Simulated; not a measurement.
# How the band gap of BaFI (P4/nmm, No. 129) moves with the method

No measured value is used here.

Put these levels in order of the band gap that they give for BaFI (P4/nmm, No. 129), smallest first: B3LYP (VWN-RPA form), LDA, r²SCAN, r²SCAN0.

LDA (3.79 eV), r²SCAN (4.44 eV), B3LYP (VWN-RPA form) (5.44 eV), r²SCAN0 (5.95 eV)

Computed values are for a static lattice. Spin–orbit coupling is included only where a level's name says +SOC; with heavier elements it mostly lowers gaps and can invert bands.  Values are at the measured cell. Cutoffs and k meshes differ between the levels. The program's density-functional and Hartree–Fock values are scalar-relativistic unless marked +SOC, with PAW data made under PBE.
